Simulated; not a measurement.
ZnS under load (space group F-43m), PBEsol with spin-orbit coupling, rigid bands run with an electronic-structure code. Condition of this run: hydrostatic pressure 10 GPa (the target of the relaxation). Band gap 2.51 eV, N_c = 2.12e18 cm⁻³ and N_v = 4.23e19 cm⁻³ at 300 K, conductivity masses of 0.199 mₑ (electrons) and 0.743 mₑ (holes). Take k_BT = 0.02585 eV.

Q: Find the intrinsic carrier density and the intrinsic Fermi level.

A: n_i = √(N_c N_v) exp(−E_g/2k_BT) = 9.47e18 × exp(−48.55) = 7.8e-3 cm⁻³. The level lies (k_BT/2) ln(N_v/N_c) = 39 meV from mid-gap (positive towards the conduction band). Each 0.1 eV added to the gap lowers n_i by a factor of 6.9.

Q: A film of it is 3 nm thick. Estimate the confinement energies in an infinite well.

A: ħ²π²/(2m t²) = 0.376 eV·nm²/(m/mₑ × t²) gives 210 meV for electrons and 56.2 meV for holes, so the gap would widen to about 2.78 eV. Finite barriers and nonparabolic bands lower this, and with several valleys or bands the heaviest mass along the normal sets the lowest level, not this average.

Q: What thermal injection velocity √(2k_BT/πm) limits a ballistic channel?

A: 1.21e7 cm/s for electrons and 6.24e6 cm/s for holes, a ratio of √(m_h/m_e) = 1.93, for dilute carriers.

Rigid bands with the computed gap; masses take one relaxation time for all states.
